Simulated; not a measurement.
A periodic cell of Ge (diamond structure) whose third vector is tilted, so that it holds one planar fault; atoms relaxed along the normal.

```xyz
16
Lattice="5.7606 0.0000 0.0000 0.0000 4.0733 0.0000 0.0000 0.3394 16.2933" Properties=species:S:1:pos:R:3 pbc="T T T"
Ge     0.0000     0.0000    15.2836
Ge     1.4401     0.0000     1.0097
Ge     2.8803     2.0367     1.0097
Ge     4.3204     2.0367    15.2836
Ge     0.0000     0.0000     3.0506
Ge     1.4401     0.0000     5.0891
Ge     2.8803     2.0367     5.0891
Ge     4.3204     2.0367     3.0506
Ge     0.0000     0.0000     7.1275
Ge     1.4401     0.0000     9.1658
Ge     2.8803     2.0367     9.1658
Ge     4.3204     2.0367     7.1275
Ge     0.0000     0.0000    11.2042
Ge     1.4401     0.0000    13.2427
Ge     2.8803     2.0367    13.2427
Ge     4.3204     2.0367    11.2042
```

k-points: Γ-centred 5×7×2 mesh; occupations: Fermi-Dirac, 0.050 eV; spin polarisation not allowed. No spin-orbit coupling.

By how much is the crystal slipped, and what fault energy does the program with PBE give against the unslipped cell?

On the {110} plane the upper crystal moved by 1/12 of 1/2<110>, a shift of (0.00, 0.34) Å; the fault energy is 57 mJ/m² at the held height of the stack.
